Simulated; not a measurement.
Gap of wurtzite GaAs, (11-20) cell, strained to GaP (GaAs held in this type, which need not be the stable form; held in plane at the lattice of GaP), on one geometry relaxed at PBE.

Methods: r2SCAN (plane waves to 500 eV, PAW); HSE06 (plane waves to 420 eV, PAW). Geometries and values that name no level are of the first. No spin–orbit coupling. Its k-point mesh 5×5×8, Fermi–Dirac width 0.01 eV. HSE06 ran on meshes of its own (3×3×5); its edges and gaps are taken over the mesh and over extra points off it, mostly where PBE has its edges.

```tsv
level	gap (eV)
r2SCAN	(withheld)
HSE06	0.86
```

Q: What belongs in the gaps?

A: 
- r2SCAN, gap (eV): 0.54
